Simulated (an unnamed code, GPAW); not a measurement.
A GPAW input for a self-consistent single point of BaSn3Pd (I4mm, 5 atoms in the cell) (DFT PBEsol, plane waves, GPAW PAW datasets PBEsol (made by gpaw-setup)):

```python
from ase import Atoms
from ase.units import GPa
from gpaw import GPAW, PW, FermiDirac

atoms = Atoms(['Ba', 'Sn', 'Sn', 'Sn', 'Pd'],
              cell=[[-2.366515, 2.366515, 5.402576],
                    [2.366515, -2.366515, 5.402576],
                    [2.366515, 2.366515, -5.402576]],
              scaled_positions=[[0.999990, 0.999990, 0.000000],
                                [0.249540, 0.749540, 0.500000],
                                [0.749540, 0.249540, 0.500000],
                                [0.412560, 0.412560, 0.000000],
                                [0.650380, 0.650380, 0.000000]],
              pbc=True)

calc = GPAW(mode=PW(600),
            xc='PBEsol',
            kpts=(5, 5, 5),
            occupations=FermiDirac(0.1),
            nbands=-11,
            convergence={'density': 1e-05},
            symmetry={'symmorphic': False, 'tolerance': 0.0005},
            maxiter=100,
            txt='-')

atoms.calc = calc

energy = atoms.get_potential_energy()
print('Energy (eV):', round(energy, 6))
forces = atoms.get_forces()
print('Forces (eV/Ang):')
print(forces.round(5))
stress = atoms.get_stress()
print('Stress (GPa, Voigt):', (stress / GPa).round(4))
```

**Question.** Write the same calculation as an input for the unnamed code.

**Answer.** This is the input that was run; spellings and numerical settings could be chosen otherwise.

Unnamed-code input:
```yaml
# BaSn3Pd
crystal:
  lattice:
    - [-2.366515, 2.366515, 5.402576]
    - [2.366515, -2.366515, 5.402576]
    - [2.366515, 2.366515, -5.402576]
  atoms:
    - { symbol: Ba, position_ang: [0.000000, -0.000000, 10.805044] }
    - { symbol: Sn, position_ang: [2.366515, 0.000000, 2.696318] }
    - { symbol: Sn, position_ang: [0.000000, 2.366515, 2.696318] }
    - { symbol: Sn, position_ang: [-0.000000, 0.000000, 4.457774] }
    - { symbol: Pd, position_ang: [0.000000, -0.000000, 7.027455] }
kpoints:
  mp_grid: { grid: [5, 5, 5] }
hamiltonian:
  xc: pbesol
  pseudopotentials: { paw: { folder: ./paw }, kind: paw }
scf:
  occupations: { method: fermi_dirac, width: 0.1 }
output:
  forces: true
  eigenvalues: true
  stress: true
```

Basis settings and potentials, where a program has them, do not carry over. This input uses DFT, PBEsol, plane waves, PAW files made with PBE.

The starting cell comes from a database of computed structures (which also holds hypothetical and non-ambient phases and stackings), without a prior relaxation at this level. Its lattice was rescaled by a random factor within 2.5 % of one. For this run, on top of that: lattice scaled by 0.98.
